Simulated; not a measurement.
The parent structure is AgBr in the rock salt structure (space group Fm-3m, No. 225; a = 5.841 Å).

(Cell as relaxed with PBE.)

Levels (PAW): PBE (420 eV, no SOC); r2SCAN (500 eV, without spin-orbit coupling).

Each level relaxes its own structure.

```json
[
 {"base": "volume per atom", "PBE": "24.91 Å³", "r2SCAN": "24.20 Å³"},
 {"base": "lattice parameter a", "PBE": "5.841 Å", "r2SCAN": "5.785 Å"},
 {"base": "band gap", "PBE": "0.69 eV", "r2SCAN": "1.29 eV"}
]
```

The change: an isotropic linear strain of +2.95 %; the atoms relax in the strained cell.

```tsv
quantity	PBE	r2SCAN
mean gap deformation potential ΔEg/Δln V	+0.6 eV	(withheld)
gap character	indirect, L → Γ	(withheld)
```

Given the PBE results, estimate those of r2SCAN.


- mean gap deformation potential ΔEg/Δln V, r2SCAN: +0.2 eV
- gap character, r2SCAN: indirect, L → Γ

PBE's mean gap deformation potential ΔEg/Δln V lies 0.4 eV above r2SCAN's; the two agree on the gap character. Neither level is exact; r2SCAN is the comparison here, not a measurement.

No phonon test of stability was made.
